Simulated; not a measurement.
**Response to strain in SnTe**

The reference is SnTe in the rock salt structure (space group Fm-3m, No. 225; a = 6.409 Å). Axes: x, y, z lie along the cube axes.

Strains are applied to the cell and any free atomic positions relax; under biaxial strain the out-of-plane vector relaxes too.

Calculations: Kohn–Sham DFT with the PBE functional, run with PAW and 420 eV plane waves, no spin-orbit coupling.

Notes on the quantities. pressure: mean of the normal stresses, compression positive; energy relative to the base: free energy F.

| variant | pressure | energy relative to the base | volume per atom |
|---|---|---|---|
| base | 0.0 GPa | 0 meV/atom | 32.91 Å³ |
| biaxial strain −2.50 %, plane normal [111], relaxed out of plane | 1.1 GPa | +8.5 meV/atom | 32.05 Å³ |
| biaxial strain −1.67 %, plane normal [111], relaxed out of plane | 0.7 GPa | +3.8 meV/atom | 32.34 Å³ |
| biaxial strain −0.42 %, plane normal [111], relaxed out of plane | 0.2 GPa | +0.2 meV/atom | 32.77 Å³ |
| biaxial strain +0.42 %, plane normal [111], relaxed out of plane | -0.2 GPa | +0.2 meV/atom | 33.06 Å³ |
| biaxial strain +0.83 %, plane normal [111], relaxed out of plane | -0.3 GPa | +0.9 meV/atom | 33.20 Å³ |
| biaxial strain +1.25 %, plane normal [111], relaxed out of plane | ___ | ___ | 33.34 Å³ |
| biaxial strain +1.67 %, plane normal [111], relaxed out of plane | -0.7 GPa | +3.6 meV/atom | 33.49 Å³ |
| biaxial strain +2.08 %, plane normal [111], relaxed out of plane | -0.8 GPa | +5.5 meV/atom | 33.62 Å³ |
| biaxial strain +2.50 %, plane normal [111], relaxed out of plane | -1.0 GPa | +7.8 meV/atom | ___ |

### Question
Some entries are withheld; estimate them.

### Answer

- biaxial strain +1.25 %, plane normal [111], relaxed out of plane, pressure: -0.5 GPa
- biaxial strain +1.25 %, plane normal [111], relaxed out of plane, energy relative to the base: +2.0 meV/atom
- biaxial strain +2.50 %, plane normal [111], relaxed out of plane, volume per atom: 33.76 Å³

No phonon test of stability was made. All final runs are without spin polarisation.
